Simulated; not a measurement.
ZrS2 on ZrS2 (ZrS2 octahedral (1T); facing S atop S, which symmetry holds and which is mostly a maximum against sliding), space group P-6m2.

```
CELL_PARAMETERS angstrom
      3.64892     0.00000     0.00000
     -1.82446     3.16006     0.00000
      0.00000     0.00000    26.90000
ATOMIC_POSITIONS crystal
  S  0.66667 0.33333 0.32937
  Zr 0.00000 0.00000 0.38360
  S  0.33333 0.66667 0.43761
  S  0.33333 0.66667 0.56239
  Zr 0.00000 0.00000 0.61640
  S  0.66667 0.33333 0.67063
```

All values below come from PBE+D3(BJ) (plane waves to 420 eV, PAW). Scalar-relativistic, without spin–orbit coupling; PBE gaps are too small against experiment. Its k-point mesh 9×9×1, Fermi–Dirac width 0.01 eV. A dipole correction is on.

Q: List the levels next to the gap at Γ of this cell's own (folded) zone, from the top of the valence band (the table ends after a fixed count of bands, which can cut a degenerate set).

A: 
| band | E − E_v (eV) |
|---|---|
| v4 | -0.071 |
| v3 | -0.071 |
| v2 | 0.000 |
| v1 | 0.000 |
| c1 | 1.658 |
| c2 | 1.658 |
| c3 | 1.667 |
| c4 | 1.667 |
